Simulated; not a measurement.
Cl on the 1x1 (100) surface of monoclinic ZrO2 (cut with top plane 2 O), one in a 1x1 cell, energies for each (28.2 Å²). Energies are against ½ Cl2(g), without zero-point or thermal terms; each row is named by its start.

Host crystal: monoclinic ZrO2, with a band gap (PBE, scalar-relativistic without spin-orbit coupling).

Computed with PBE (plane waves to 420 eV, PAW).

Model: 25-atom slab, 9.4 Å thick at the start under the adsorbate (thin: gaps and levels are the slab's own), 4x4x1 mesh, Fermi-Dirac 0.01 eV, dipole correction, 12 atoms held, the rest relaxed; each run with such symmetry as its start has; spin-polarised, no spin-orbit, no U, no dispersion correction.

A negative adsorption energy means that the adsorbate is more stable on the surface than in its reference. Starts that drift may end in the same place. Heights count from the host atoms within 0.3 Å of the top one. Moments of ungapped slabs depend on the mesh.

```csv
starting site,E_ads (eV),height (Å),nearest host atom (Å),bonded to,change of the vacuum step (eV),lateral drift (Å),moment (μB)
top O,0.18,0.68,O 2.65,2 Zr,0.62,2.4,0.6
over Zr at depth 1.1 Å,0.18,0.68,O 2.64,2 Zr,0.59,2.1,0.6
hollow O-O-O,0.11,0.98,O 2.40,Zr,0.42,0.9,1.0
hollow O-O-O over O at depth 6.9 Å,0.11,0.98,O 2.40,Zr,0.43,0.4,1.0
bridge O-O (span 5.2 Å),0.11,0.98,O 2.40,Zr,0.43,1.0,1.0
bridge O-O (span 5.4 Å),0.11,0.99,O 2.40,Zr,0.41,0.4,1.0
```
